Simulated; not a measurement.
Start from Y in the hcp (Mg type) structure (space group P6_3/mmc, No. 194; relaxed with 0.1 eV smearing).

```
Y
1.0
    3.65235     0.00000     0.00000
   -1.82617     3.16303     0.00000
    0.00000     0.00000     5.70294
Y
2
Direct
  0.66667   0.33333   0.75000
  0.33333   0.66667   0.25000
```

Cartesian axes are those of the cell as printed.

Calculations: Kohn–Sham DFT with the PBE functional, run with PAW and 420 eV plane waves, no spin-orbit coupling.

Strains are applied to the cell and any free atomic positions relax.

One change was made to it. Results:

| quantity | base | after |
|---|---|---|
| energy relative to the base (free energy F) | 0 meV/atom | +6.5 meV/atom |
| pressure (mean of the normal stresses, compression positive) | 0.0 GPa | -1.1 GPa |
| band gap | zero | zero |

Q: What was done to the base?
(A) uniaxial strain ε_xx = −1.00 %
(B) uniaxial strain ε_xx = +3.00 %
(C) uniaxial strain ε_xx = +2.50 %

A: B, uniaxial strain ε_xx = +3.00 %. For comparison, the energy relative to the base in the other runs: uniaxial strain ε_xx = −1.00 % gives +0.8 meV/atom; uniaxial strain ε_xx = +2.50 % gives +4.6 meV/atom.

Whether these cells are dynamically stable was not tested. The final runs are not spin-polarised.
